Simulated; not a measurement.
# Carrier properties of BN under load (space group Fmm2)

```xyz
2
Lattice="0.0000 3.2389 2.1655 1.2507 0.0000 2.1655 1.2507 3.2389 0.0000" Properties=species:S:1:pos:R:3 pbc="T T T"
B      1.2507     3.2389     0.0004
N      1.2507     3.2389     2.8871
```

The numbers are results of PBEsol+D3BJ, rigid bands (plane waves, PAW, scalar-relativistic), not measurements. Condition of this run: uniaxial stress zz = -1 GPa (compression positive) (the target of the relaxation). The crystal is a hypothetical stacking of flat BN honeycomb sheets (normal along y), each shifted by half a lattice vector along x from the next; it is not the stable stacking of hexagonal BN, and the load is a tension within the sheets. How the cell was made: cell and atoms relaxed with PBEsol+d3bj, then loaded as said.

| Quantity | Value |
|---|---|
| band gap | 3.25 eV |
| electron conductivity mass (300 K, dilute) | 2.4 (x), 0.75 (y), 0.22 (z) mₑ |
| hole conductivity mass (300 K, dilute) | 0.82 (x), 1.82 (y), 0.67 (z) mₑ |
| effective density of states N_c (300 K) | 1.6e19 cm⁻³ |
| effective density of states N_v (300 K) | 5.2e19 cm⁻³ |
| density-of-states mass, electrons | 0.73 mₑ |
| density-of-states mass, holes | 1.62 mₑ |
| Seebeck coefficient, n-type 1e19 cm⁻³, 300 K | -257 μV/K |
| best n-type power factor at 300 K for τ = 10 fs (best axis; densities from 1e16 to 1e21 cm⁻³ tried, whether or not they can be reached) | 11.6 μW/(cm·K²) at 1e20 cm⁻³ |
| Seebeck coefficient, p-type 1e19 cm⁻³, 300 K | 359 μV/K |
| best p-type power factor at 300 K for τ = 10 fs (best axis; densities from 1e16 to 1e21 cm⁻³ tried, whether or not they can be reached) | 13.4 μW/(cm·K²) at 3e20 cm⁻³ |

Rigid bands; masses and Seebeck coefficients take one relaxation time τ for all states and one kind of carrier; polarons and phonon drag are left out. Spin-orbit coupling is left out. Geometry: cell and atoms relaxed with PBEsol+D3(BJ).

PBEsol with a dispersion correction tends to overbind, so the spacing between the sheets can come out too short.
